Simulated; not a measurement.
**CdSe: element substitutions**

Start from CdSe in the zinc blende structure (space group F-43m, No. 216; a = 6.1964 Å).

Each row replaces one element on all its sites; cell and atoms are relaxed.

Levels (PAW, earlier PAW set): PBE (420 eV, without spin-orbit coupling); r2SCAN (500 eV, spin-orbit coupling left out).

The base cell above is that of PBE; each level relaxes its own structures.

| case | band gap, PBE | band gap, r2SCAN |
|---|---|---|
| Se → Br | zero | zero |
| Cd → Zn | 1.15 eV | (withheld) |
| Se → Pb | zero | (withheld) |

Problem. Complete the table.

Solution. 
- Cd → Zn, band gap, r2SCAN: 1.86 eV
- Se → Pb, band gap, r2SCAN: zero

The two levels differ by at most about 0.71 eV. They put the cases in the same order.

No phonon test of stability was made. As relaxed here, CdBr and CdPb are hypothetical phases, not in the database extracts checked. The final runs are not spin-polarised. An odd electron count without spin: CdBr.
